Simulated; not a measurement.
## What biaxial strain −2.52 %, plane normal [001], relaxed out of plane does to TiH2

Base system: TiH₂ (space group I4/mmm, No. 139; a = 3.1116 Å, c = 4.3320 Å; relaxed with 0.1 eV smearing). Axes: x, y, z lie along a, b, c of the conventional cell.

Modification: compressive biaxial strain of 2.52 % in the plane normal to [001], as in epitaxy on a mismatched substrate; the out-of-plane cell vector and the atoms relax.

The values are results of an electronic-structure code, PBEsol, PAW, cutoff 420 eV, no spin-orbit coupling, not measurements. k-mesh 25×25×25 (Γ-centred); smearing 0.1 eV (Fermi–Dirac).

The volume per atom falls by 0.04 Å³, from 6.99 Å³ to 6.95 Å³ and the space group remains I4/mmm (No. 139). The shortest interatomic distance shrinks by 0.0022 Å (1.896 Å → 1.893 Å) and the energy goes up by 0.5 meV/atom. The pressure (mean of the normal stresses, compression positive) goes from zero to 0.6 GPa and the band gap stays zero. The out-of-plane strain is +4.67 % and the ratio −ε⊥/ε∥ comes out as 1.85. The mean in-plane stress (compression positive) is +0.9 GPa.

Stability against distortions was not tested. All final runs are without spin polarisation.
